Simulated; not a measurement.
Ta (bcc), cell Ta54, begun in the crystal structure, held near 4 GPa [in the run: it stayed crystalline; mean temperature 303 K (target 300 K)]; MD at a mean temperature of 303 K and a mean pressure of 4.0 GPa, 6.1 ps sampled (in preparation the cell's shape was held), k-points: one point, (1/4, 1/4, 1/4), no spin polarisation or spin-orbit coupling.

Prepared at the same level. The single k-point off the zone centre breaks the cell's symmetry and adds a spurious shear stress. On the run's last frame a denser k-mesh moved the forces by 0.077 eV/Å rms, the static pressure by -0.36 GPa and the free energy by 11 meV/atom, which is about how far such values are converged. Warnings of the run: stress scf threshold loose, symmetry auto disabled.

**Question.** Predict the first peak of g(r); coordination of Ta (bonds up to Ta-Ta 4.02 Å); Ta-Ta-Ta angle from the program with PBE.

**Answer.** 
- first peak of g(r) = 2.86 Å, height 8.1
- coordination of Ta (bonds up to Ta-Ta 4.02 Å) = 14.00 (14-fold 100 %)
- Ta-Ta-Ta angle = mean 97°, spread 36°, most frequent near 56°
